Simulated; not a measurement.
By hand: formation energy of ReWB4 (P-6m2) from the elements

We look at the formation energy of ReWB4 (P-6m2) from the elements. Reaction: 4 B (R-3m) + Re (hcp) + W (bcc) → ReWB4 (P-6m2). Negative: the products are lower in energy. The value is per atom of the solid.

ReWB4 (P-6m2), 6 atoms in the cell; this is a cell whose start was taken from, or built on, an entry of a structure database, and that this text hasn't matched to a measured one; spin state with PBE: run without spin. Conventional cell: a = 2.9164 Å, b = 2.9164 Å, c = 7.6381 Å, α = 90.00°, β = 90.00°, γ = 120.00°.

Setting: static, neutral cells (PAW) whose structures rest at the PBE level. The program runs with its default PAW set. Other levels take these structures. The lattices are those relaxed with PBE, so at other levels the solids can be strained, which adds to the spread. A dispersion term (D3(BJ), or D4 for r2SCAN) was computed beside these levels and is taken off wherever the name lacks it. The runs are scalar-relativistic, without spin-orbit coupling.

Total energies of the cells in eV, at zero smearing width. They compare only within one column; the weights balance every element.

```tsv
cell	atoms	weight	r2SCAN	PBE+D3(BJ)
ReWB4 (P-6m2)	6	+3	-21906.69651	-21881.19659
B (R-3m)	12	−1	-1878.64446	-1873.43449
Re (hcp)	2	−3/2	-21761.61426	-21737.44217
W (bcc)	1	−3	-10397.29610	-10385.50596
```

r2SCAN: 3 × (-21906.69651) − (-1878.64446) − 3/2 × (-21761.61426) − 3 × (-10397.29610) = -7.135 eV; dividing by 18 atoms gives -0.40 eV/atom.

PBE+D3(BJ): 3 × (-21881.19659) − (-1873.43449) − 3/2 × (-21737.44217) − 3 × (-10385.50596) = -7.474 eV; dividing by 18 atoms gives -0.42 eV/atom.

What follows from the r2SCAN value: A formula unit of ReWB4 has 6 atoms, so it forms with -0.3964 × 6 = -2.378 eV, or -229.4 kJ/mol at 96.485 kJ/mol per eV.
